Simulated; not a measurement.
## In3Co (space group P4_2/mnm, No. 136; non-magnetic)

```
In3Co
1.0
    6.76581     0.00000     0.00000
    0.00000     6.76581     0.00000
    0.00000     0.00000     7.01030
In Co
12 4
Cartesian
  3.38290   0.00000   0.00000
  3.38290   0.00000   3.50515
  0.00000   3.38290   3.50515
  0.00000   3.38290   0.00000
  4.42812   4.42812   1.79545
  2.33768   2.33768   5.21485
  5.72059   1.04522   5.30060
  1.04522   5.72059   1.70970
  2.33768   2.33768   1.79545
  4.42812   4.42812   5.21485
  1.04522   5.72059   5.30060
  5.72059   1.04522   1.70970
  5.74908   5.74908   0.00000
  1.01673   1.01673   0.00000
  4.39963   2.36618   3.50515
  2.36618   4.39963   3.50515
```

The values are results of PBEsol, no spin-orbit coupling, not measurements. Γ-centred 6×6×6 mesh, Fermi–Dirac width 0.05 eV.

```yaml
volume_per_atom: 20.06 Å³
density: 8.35 g/cm³
band_gap: zero
total_energy: -5417.368 eV/atom (σ→0; compares only within this code and set-up)
```

Whether these cells are dynamically stable was not tested. Seeded moments were not kept for the base. The final runs are not spin-polarised.
